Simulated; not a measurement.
**ZrO2: pressure series**

Start from ZrO2 (space group P4_2/nmc, No. 137; a = 3.621 Å, c = 5.283 Å).

Cell and atoms are relaxed at each pressure.

Calculations: plane-wave PAW DFT at the PBE level (unnamed code 420 eV), without spin-orbit coupling.

Notes on the quantities. enthalpy: H = E + PV relative to the base's energy. gap character: band edges among the sampled k-points only; the true valence-band maximum may lie between them.

```tsv
variant	enthalpy	gap character	density
base	–	indirect, k = (0.222, 0.222, 0) in the run's primitive reciprocal basis → Γ	5.91 g/cm³
pressure −2 GPa	-0.15 eV/atom	–	5.83 g/cm³
pressure −1 GPa	-0.07 eV/atom	indirect, k = (0.222, 0.222, 0) in the run's primitive reciprocal basis → Γ	5.87 g/cm³
pressure 0.9 GPa	+0.06 eV/atom	indirect, k = (0.222, 0.222, 0) in the run's primitive reciprocal basis → Γ	5.94 g/cm³
pressure 2.1 GPa	+0.15 eV/atom	indirect, k = (0.222, 0.222, 0) in the run's primitive reciprocal basis → Γ	5.98 g/cm³
pressure 4.5 GPa	+0.32 eV/atom	indirect, k = (0.222, 0.222, 0) in the run's primitive reciprocal basis → Γ	6.07 g/cm³
pressure 9 GPa	+0.63 eV/atom	–	6.21 g/cm³
pressure 15 GPa	+1.04 eV/atom	indirect, A → Γ	___
pressure 30 GPa	+2.01 eV/atom	indirect, M → Γ	6.74 g/cm³
```

One entry is withheld; estimate it.


- pressure 15 GPa, density: 6.38 g/cm³

Load acts through the strain it causes; cell and atoms are relaxed under it. No phonon test of stability was made. Competing high-pressure phases were not computed. This is not the structure that ZrO2 has at room temperature and ambient pressure.
